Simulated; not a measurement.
System: NiAs-type CoSb. Method: LDA (plane waves, PAW).

Run with plane-wave cutoff 520 eV, 18×18×12 k mesh (along the axes of the cell as run), Fermi–Dirac smearing 0.05 eV, no spin polarisation, scalar-relativistic PAW data made under PBE.

Computed at the level's own relaxed cell.

**Question.** Give the computed lattice constant a, pressure derivative B′ of the bulk modulus, equilibrium volume per atom and bulk modulus.

**Answer.** 
* **lattice constant a**: 3.789 Å
* **pressure derivative B′ of the bulk modulus**: 4.8
* **equilibrium volume per atom**: 15.79 Å³/atom
* **bulk modulus**: 163 GPa

The run finds no gap.

Note: the bulk modulus comes from volumes at which shape and atoms were relaxed.

Spin–orbit coupling is not included.

It cost around 14 core-minutes (rough) of CPU time.
